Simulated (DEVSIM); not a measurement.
System: Al/Ta2O5/n-Ge capacitor, at 300 K.

| layer (left to right) | material | thickness (nm) | Nd (cm⁻³) |
|---|---|---|---|
| 1 | Ta2O5 | 13.0 | - |
| 2 | Ge | 2700 | 5e16 |

Metal gate on the left, work function 4.1 eV. Fixed charge at the semiconductor interface -2.6e10 cm⁻² (in units of +e); interface traps 5.3e10 cm⁻² eV⁻¹, uniform in energy, neutral level at 0.3 of the gap above the valence band.

This is a model device: material constants are rounded textbook-type values typed into the input, and sizes, dopings and lifetimes were drawn at random. Values at 300 K.

| parameter | Ta2O5 | Ge |
|---|---|---|
| gap (eV) | 4.4 | 0.664 |
| affinity (eV) | 3.3 | 4 |
| permittivity | 24 | 16 |
| Nc (cm⁻³) | - | 1.04e19 |
| Nv (cm⁻³) | - | 6e18 |

Model (solved in DEVSIM): 1D Poisson equation in equilibrium, Boltzmann statistics, complete ionisation; no quantum confinement or tunnelling. Metal contacts follow the ideal Schottky-Mott rule: no Fermi-level pinning, no interface dipoles.

The substrate doping was swept, all else fixed.

```json
[
 {"substrate doping (cm^-3)": "2.5e15", "flat-band voltage (V)": "-0.11", "threshold voltage (band bending 2φF) (V)": "-0.37", "minimum of the low-frequency capacitance (μF/cm²)": "0.0526"},
 {"substrate doping (cm^-3)": "5e15", "flat-band voltage (V)": "-0.09", "threshold voltage (band bending 2φF) (V)": "-0.39", "minimum of the low-frequency capacitance (μF/cm²)": "0.0657"},
 {"substrate doping (cm^-3)": "1e16", "flat-band voltage (V)": "-0.08", "threshold voltage (band bending 2φF) (V)": "-0.42", "minimum of the low-frequency capacitance (μF/cm²)": "0.0802"},
 {"substrate doping (cm^-3)": "2.5e16", "flat-band voltage (V)": "-0.05", "threshold voltage (band bending 2φF) (V)": "-0.46", "minimum of the low-frequency capacitance (μF/cm²)": "0.111"},
 {"substrate doping (cm^-3)": "5e16", "flat-band voltage (V)": "-0.03", "threshold voltage (band bending 2φF) (V)": "-0.50", "minimum of the low-frequency capacitance (μF/cm²)": "0.140"},
 {"substrate doping (cm^-3)": "1e17", "flat-band voltage (V)": "-0.02", "threshold voltage (band bending 2φF) (V)": "-0.54", "minimum of the low-frequency capacitance (μF/cm²)": "0.179"}
]
```

From the first row to the last the flat-band voltage goes from -0.11 to -0.02. From the first row to the last the threshold voltage (band bending 2φF) goes from -0.37 to -0.54.
